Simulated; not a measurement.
Here is the system:

```xyz
8
Lattice="3.8934 0.0000 0.0000 0.0000 5.5060 0.0000 0.0000 0.0000 20.8400" Properties=species:S:1:pos:R:3 pbc="T T T"
P      2.9200     2.7646     7.2816
Ga     0.9733     1.6287     7.9377
P      4.8667     5.3770     9.4901
Ga     2.9200     3.9947     9.3332
P      6.8134     8.1301    11.3499
Ga     4.8667     6.7477    11.5068
P      8.7600    11.0237    13.5584
Ga     6.8134     9.8877    12.9023
```

No spin polarisation.

Computed with PBE, PAW, 420 eV (no SOC). k-mesh 9×6×1 (Γ-centred); smearing 0.05 eV (Fermi–Dirac). The cell is a slab with vacuum along z.

Problem. Estimate the gap character.

Solution. Indirect, Γ → k = (0.444, 0, 0) in the run's primitive reciprocal basis.

Problem. What is the computed valence-band top at Γ (three highest levels, from the VBM)?

Solution. 0.00, -0.48, -0.52 eV.

Problem. Predict the band gap.

Solution. 1.30 eV.

No phonon test of stability was made. The cell was made from GaP in the zinc blende structure (space group F-43m, No. 216) by this change: a free-standing slab of 4 layers (8 atoms, 2 a layer) is cut normal to [110], with 15 Å of vacuum and the in-plane cell held at bulk.
